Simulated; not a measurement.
# ZnS: response to strain

The reference is ZnS in the wurtzite structure (space group P6_3mc, No. 186).

```yaml
crystal:
  lattice:
    - [3.84514, 0.00000, 0.00000]
    - [-1.92257, 3.32999, 0.00000]
    - [0.00000, 0.00000, 6.30573]
  atoms:
    - { symbol: Zn, position: [0.66667, 0.33333, 0.99985] }
    - { symbol: Zn, position: [0.33333, 0.66667, 0.49985] }
    - { symbol: S, position: [0.66667, 0.33333, 0.62535] }
    - { symbol: S, position: [0.33333, 0.66667, 0.12535] }
```

Cartesian axes are those of the cell as printed.

Strains are applied to the cell and any free atomic positions relax; under biaxial strain the out-of-plane vector relaxes too; under stress the whole cell relaxes.

Calculations: PBE (PAW; 420 eV plane waves; scalar-relativistic without spin-orbit coupling), earlier PAW set.

Notes on the quantities. energy relative to the base: free energy F.

| change | band gap | energy relative to the base | volume per atom |
|---|---|---|---|
| base | 2.07 eV | 0 meV/atom | 20.19 Å³ |
| biaxial strain −1.22 %, plane normal [001], relaxed out of plane | 2.09 eV | – | 19.83 Å³ |
| biaxial strain +1.14 %, plane normal [001], relaxed out of plane | 2.04 eV | – | 20.52 Å³ |
| isotropic strain −1.36 % | (withheld) | (withheld) | 19.37 Å³ |
| uniaxial strain ε_xx = +1.40 % | 2.00 eV | +1.4 meV/atom | 20.47 Å³ |
| uniaxial strain ε_yy = −4.07 % | 2.09 eV | +13 meV/atom | 19.36 Å³ |
| uniaxial strain ε_zz = +3.61 % | 1.81 eV | +11 meV/atom | 20.91 Å³ |
| tensor shear ε_yz = +3.54 % | 1.94 eV | +8.7 meV/atom | 20.16 Å³ |
| uniaxial stress, 2 GPa compression along x | 2.01 eV | +2.7 meV/atom | 19.99 Å³ |
| uniaxial stress, 3 GPa compression along z | 2.14 eV | +4.8 meV/atom | 19.92 Å³ |

**Question.** What belongs in the blanks?

**Answer.** 
- isotropic strain −1.36 %, band gap: 2.26 eV
- isotropic strain −1.36 %, energy relative to the base: +7.6 meV/atom

Stability under load was not tested beyond the relaxation.
